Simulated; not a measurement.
Take WSi$_{2}$ (space group I4/mmm, No. 139; relaxed with 0.1 eV smearing) as the base.

```xyz
3
Lattice="-1.6145 1.6145 3.9349 1.6145 -1.6145 3.9349 1.6145 1.6145 -3.9349" Properties=species:S:1:pos:R:3 pbc="T T T"
W      0.0000     0.0000     0.0000
Si     0.0000     0.0000     2.6326
Si     0.0000     0.0000     5.2372
```

Cartesian axes are those of the cell as printed.

The values are results of PBE, PAW, 420 eV (no spin-orbit coupling), not measurements.

Strains are applied to the cell and any free atomic positions relax; under biaxial strain the out-of-plane vector relaxes too.

One change was made to it. Results:

```json
[
 {"quantity": "energy relative to the base (free energy F)", "base": "0 meV/atom", "after": "+9.0 meV/atom"},
 {"quantity": "shortest interatomic distance", "base": "2.605 Å", "after": "2.587 Å"}
]
```

Question: What was done to the base?
(A) uniaxial strain ε_xx = +0.81 %
(B) strain tensor (xx, yy, zz, yz, xz, xy) = (+0.18, −0.59, −0.68, −0.08, +0.82, −1.18) %
(C) biaxial strain −3.84 %, plane normal [001], relaxed out of plane

Answer: B, strain tensor (xx, yy, zz, yz, xz, xy) = (+0.18, −0.59, −0.68, −0.08, +0.82, −1.18) %. For comparison, the energy relative to the base in the other runs: uniaxial strain ε_xx = +0.81 % gives +1.1 meV/atom; biaxial strain −3.84 %, plane normal [001], relaxed out of plane gives +68 meV/atom.

Whether these cells are dynamically stable was not tested. The final runs are not spin-polarised.
